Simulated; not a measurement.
Consider CsPbBr₃ in the cubic perovskite structure (space group Pm-3m, No. 221).

```yaml
crystal:
  lattice:
    - [6.00278, 0.00000, 0.00000]
    - [0.00000, 6.00278, 0.00000]
    - [0.00000, 0.00000, 6.00278]
  atoms:
    - { symbol: Cs, position: [0.00000, 0.00000, 0.00000] }
    - { symbol: Pb, position: [0.50000, 0.50000, 0.50000] }
    - { symbol: Br, position: [0.00000, 0.50000, 0.50000] }
    - { symbol: Br, position: [0.50000, 0.50000, 0.00000] }
    - { symbol: Br, position: [0.50000, 0.00000, 0.50000] }
```

Cartesian axes are those of the cell as printed.

Level of theory: Kohn–Sham DFT with the PBE functional, run with PAW and 420 eV plane waves, scalar-relativistic without spin-orbit coupling.

Strains are applied to the cell and any free atomic positions relax; under biaxial strain the out-of-plane vector relaxes too.

One change was made to it. Results:

```csv
quantity,base,after
energy relative to the base (free energy F),0 meV/atom,+23 meV/atom
band gap,1.78 eV,2.06 eV
```

Q: Which of these changes matches the shifts?
A. biaxial strain +2.29 %, plane normal [111], relaxed out of plane
B. isotropic strain +3.38 %
C. tensor shear ε_xz = −2.02 %

A: B, isotropic strain +3.38 %. For comparison, the band gap in the other runs: biaxial strain +2.29 %, plane normal [111], relaxed out of plane gives 1.74 eV; tensor shear ε_xz = −2.02 % gives 1.73 eV.

Spin-orbit coupling, missing from the scalar runs, can matter with Pb. No phonon test of stability was made. Many cubic perovskites are stable only at high temperature; tilts and polar distortions were not tested. This is not the structure that CsPbBr3 has at room temperature and ambient pressure.
